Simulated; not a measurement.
An input for (BaTiO3)4/(KTaO3)4 cubic perovskite (001) superlattice on BaTiO3 (BaTiO3 held in this type, which need not be the stable form; untilted, as the cell's symmetry holds it, where a distortion can lie lower; ending in P4mm with a mean c/a of 1.02, so no longer cubic):

Input:
```yaml
crystal:
  lattice:
    - [4.019289033, 0.0, 0.0]
    - [0.0, 4.019289033, 0.0]
    - [0.0, 0.0, 32.086660864]
  atoms:
    - { symbol: Ba, position: [0.0, 0.0, 0.0] }
    - { symbol: O, position: [0.5, 0.5, 0.0] }
    - { symbol: Ti, position: [0.5, 0.5, 0.0626318] }
    - { symbol: O, position: [0.5, 0.0, 0.0626318] }
    - { symbol: O, position: [0.0, 0.5, 0.0626318] }
    - { symbol: Ba, position: [0.0, 0.0, 0.1252635] }
    - { symbol: O, position: [0.5, 0.5, 0.1252635] }
    - { symbol: Ti, position: [0.5, 0.5, 0.1878953] }
    - { symbol: O, position: [0.5, 0.0, 0.1878953] }
    - { symbol: O, position: [0.0, 0.5, 0.1878953] }
    - { symbol: Ba, position: [0.0, 0.0, 0.2505271] }
    - { symbol: O, position: [0.5, 0.5, 0.2505271] }
    - { symbol: Ti, position: [0.5, 0.5, 0.3131589] }
    - { symbol: O, position: [0.5, 0.0, 0.3131589] }
    - { symbol: O, position: [0.0, 0.5, 0.3131589] }
    - { symbol: Ba, position: [0.0, 0.0, 0.3757906] }
    - { symbol: O, position: [0.5, 0.5, 0.3757906] }
    - { symbol: Ti, position: [0.5, 0.5, 0.4384224] }
    - { symbol: O, position: [0.5, 0.0, 0.4384224] }
    - { symbol: O, position: [0.0, 0.5, 0.4384224] }
    - { symbol: K, position: [0.0, 0.0, 0.5009224] }
    - { symbol: O, position: [0.5, 0.5, 0.5009224] }
    - { symbol: Ta, position: [0.5, 0.5, 0.5632906] }
    - { symbol: O, position: [0.5, 0.0, 0.5632906] }
    - { symbol: O, position: [0.0, 0.5, 0.5632906] }
    - { symbol: K, position: [0.0, 0.0, 0.6256589] }
    - { symbol: O, position: [0.5, 0.5, 0.6256589] }
    - { symbol: Ta, position: [0.5, 0.5, 0.6880271] }
    - { symbol: O, position: [0.5, 0.0, 0.6880271] }
    - { symbol: O, position: [0.0, 0.5, 0.6880271] }
    - { symbol: K, position: [0.0, 0.0, 0.7503953] }
    - { symbol: O, position: [0.5, 0.5, 0.7503953] }
    - { symbol: Ta, position: [0.5, 0.5, 0.8127635] }
    - { symbol: O, position: [0.5, 0.0, 0.8127635] }
    - { symbol: O, position: [0.0, 0.5, 0.8127635] }
    - { symbol: K, position: [0.0, 0.0, 0.8751318] }
    - { symbol: O, position: [0.5, 0.5, 0.8751318] }
    - { symbol: Ta, position: [0.5, 0.5, 0.9375] }
    - { symbol: O, position: [0.5, 0.0, 0.9375] }
    - { symbol: O, position: [0.0, 0.5, 0.9375] }
basis:
  ecutwfc: 420
  ecutrho_ratio: 4
  xc_grid: 2
kpoints:
  mp_grid: { grid: [9, 9, 1] }
hamiltonian:
  xc: pbe
  dispersion: none
  pseudopotentials: { kind: paw }
scf:
  n_extra_bands: 42
  occupations: { method: fermi_dirac, width: 0.05 }
output:
  forces: true
  stress: true
  eigenstates:
    kpoints:
      - [0, 0, 0]
      - [0, 0, 0.5]
      - [0.5, 0.5, 0]
      - [0.5, 0, 0]
      - [0, 0.5, 0]
    e_range: [-4.0, 6.0]
    localisation: true
relax:
  f_tol: 0.02
  max_steps: 60
  cell: { fix: [a, b, angles], stress_tol: 0.08 }
```

Computed with PBE (plane waves to 420 eV, PAW). No spin–orbit coupling; the runs are not spin-polarised. Its k-point mesh 9×9×1, Fermi–Dirac width 0.05 eV.

Task: What does the end of the output print (band table and long remarks left out, numbers rounded to eight decimals)?

Result: 
```
SCF converged after 6 iterations
Free energy (F): -93351.204686 eV
Harris-Foulkes:  -93351.204686 eV  (|F-HF|=2.91e-11)
Internal energy: -93351.204686 eV  (E = F + TS)
E sigma→0 (E₀):  -93351.204686 eV
Entropy (-TS):   0.000000 eV (0.000 meV/atom)
Fermi energy:    10.250374 eV
--- Per-component energies (eV) ---
  E_band       = -1733.990695
  E_kinetic    = 8444.148408
  E_local      = -18034.492661  (includes V_loc(G=0)·N_el)
  E_nonlocal   = 1495.207444
  E_hartree    = 6689.579270
  E_xc         = -4263.991220
  E_vxc        = -4787.311048  (∫ρ·V_xc dr)
  E_paw        = -65588.018417  (= ΣΔE_a)
  E_vpaw       = -2230.760542  (= ΣTr[D̂ρ^β])
  E_aug_tail   = 0.059220  (compensation charges beyond the density's cutoff)
  E_ewald      = -22093.696730
  E_smearing   = 0.000000  (= −TS)
  E_closure    = 0.000000  (closes the sum)
  Σ components = -93351.204686   (vs F -93351.204686, Δ=0.00e0)
--- Forces (eV/Å), atoms counted from 1 ---
  atom   1  Ba    0.00000000     0.00000000     0.00425559
  atom   2  O      0.00000000    0.00000000    -0.00538378
  atom   3  Ti    0.00000000     0.00000000     0.01338863
  atom   4  O     0.00000000    0.00000000     0.00052020
  atom   5  O      0.00000000     0.00000000     0.00052020
  atom   6  Ba    0.00000000     0.00000000     0.00188557
  atom   7  O      0.00000000    0.00000000    -0.01915503
  atom   8  Ti     0.00000000    0.00000000    -0.00316330
  atom   9  O     0.00000000    0.00000000     0.00279779
  atom  10  O      0.00000000     0.00000000     0.00279779
  atom  11  Ba     0.00000000    0.00000000    -0.00761461
  atom  12  O     0.00000000     0.00000000     0.00574581
  atom  13  Ti     0.00000000    0.00000000    -0.00429455
  atom  14  O     0.00000000    0.00000000     0.00201403
  atom  15  O      0.00000000     0.00000000     0.00201403
  atom  16  Ba     0.00000000    0.00000000    -0.00937360
  atom  17  O     0.00000000     0.00000000     0.00754074
  atom  18  Ti    0.00000000     0.00000000     0.00178418
  atom  19  O     0.00000000    0.00000000     0.00299602
  atom  20  O      0.00000000     0.00000000     0.00299602
  atom  21  K      0.00000000    0.00000000    -0.00002493
  atom  22  O      0.00000000    0.00000000    -0.00776263
  atom  23  Ta    0.00000000     0.00000000     0.00284398
  atom  24  O     0.00000000    0.00000000     0.00120334
  atom  25  O      0.00000000     0.00000000     0.00120334
  atom  26  K      0.00000000    0.00000000    -0.00207744
  atom  27  O     0.00000000     0.00000000     0.00360054
  atom  28  Ta     0.00000000    0.00000000    -0.00006579
  atom  29  O     0.00000000    0.00000000     0.00035136
  atom  30  O      0.00000000     0.00000000     0.00035136
  atom  31  K      0.00000000    0.00000000    -0.00210385
  atom  32  O     0.00000000     0.00000000     0.00489229
  atom  33  Ta     0.00000000    0.00000000    -0.00592050
  atom  34  O     0.00000000    0.00000000     0.00044995
  atom  35  O      0.00000000     0.00000000     0.00044995
  atom  36  K      0.00000000    0.00000000    -0.00259135
  atom  37  O     0.00000000     0.00000000     0.01018237
  atom  38  Ta     0.00000000    0.00000000    -0.00800627
  atom  39  O     0.00000000    0.00000000     0.00039366
  atom  40  O      0.00000000     0.00000000     0.00039366
  max |Σ_I F_I| component: 3.48e-5 eV/Å
--- Stress (GPa, compression-positive) ---
       -0.956732       0.000000      0.000000
        0.000000      -0.956732      0.000000
       0.000000      0.000000       0.012478
  P = ⅓ Tr σ = -0.6337 GPa (-6.337 kbar)
--- Relaxed structure (15 steps of the walk, 15 accepted, 3 SCFs on fresh bases) ---
  F+E_penalty+E_count = -93351.20468616 eV   max|allowed force component| = 1.916e-2 eV/Å   (the final SCF, on the basis selected at the relaxed cell)
  cell:  # Å, volume = 530.3474 Å³
    - [4.01928903, 0.0, 0.0]
    - [0.0, 4.01928903, 0.0]
    - [0.0, 0.0, 32.82932588]
  atoms:
    - { symbol: Ba, position: [0.0, 0.0, 0.00198319] }
    - { symbol: O, position: [0.5, 0.5, -0.00699954] }
    - { symbol: Ti, position: [0.5, 0.5, 0.06598773] }
    - { symbol: O, position: [0.5, 0.0, 0.05994344] }
    - { symbol: O, position: [0.0, 0.5, 0.05994344] }
    - { symbol: Ba, position: [0.0, 0.0, 0.12818143] }
    - { symbol: O, position: [0.5, 0.5, 0.12089106] }
    - { symbol: Ti, position: [0.5, 0.5, 0.19344172] }
    - { symbol: O, position: [0.5, 0.0, 0.18710580] }
    - { symbol: O, position: [0.0, 0.5, 0.18710580] }
    - { symbol: Ba, position: [0.0, 0.0, 0.25536639] }
    - { symbol: O, position: [0.5, 0.5, 0.24825223] }
    - { symbol: Ti, position: [0.5, 0.5, 0.32068562] }
    - { symbol: O, position: [0.5, 0.0, 0.31426027] }
    - { symbol: O, position: [0.0, 0.5, 0.31426027] }
    - { symbol: Ba, position: [0.0, 0.0, 0.38239303] }
    - { symbol: O, position: [0.5, 0.5, 0.37559480] }
    - { symbol: Ti, position: [0.5, 0.5, 0.44657259] }
    - { symbol: O, position: [0.5, 0.0, 0.43993746] }
    - { symbol: O, position: [0.0, 0.5, 0.43993746] }
    - { symbol: K, position: [0.0, 0.0, 0.50148678] }
    - { symbol: O, position: [0.5, 0.5, 0.50336570] }
    - { symbol: Ta, position: [0.5, 0.5, 0.56493407] }
    - { symbol: O, position: [0.5, 0.0, 0.56465236] }
    - { symbol: O, position: [0.0, 0.5, 0.56465236] }
    - { symbol: K, position: [0.0, 0.0, 0.62593944] }
    - { symbol: O, position: [0.5, 0.5, 0.62600310] }
    - { symbol: Ta, position: [0.5, 0.5, 0.68750027] }
    - { symbol: O, position: [0.5, 0.0, 0.68733843] }
    - { symbol: O, position: [0.0, 0.5, 0.68733843] }
    - { symbol: K, position: [0.0, 0.0, 0.74868013] }
    - { symbol: O, position: [0.5, 0.5, 0.74864647] }
    - { symbol: Ta, position: [0.5, 0.5, 0.81019761] }
    - { symbol: O, position: [0.5, 0.0, 0.81002588] }
    - { symbol: O, position: [0.0, 0.5, 0.81002588] }
    - { symbol: K, position: [0.0, 0.0, 0.87097365] }
    - { symbol: O, position: [0.5, 0.5, 0.87129631] }
    - { symbol: Ta, position: [0.5, 0.5, 0.93349977] }
    - { symbol: O, position: [0.5, 0.0, 0.93352357] }
    - { symbol: O, position: [0.0, 0.5, 0.93352357] }
```

Cost: around 50 core-minutes (rough).
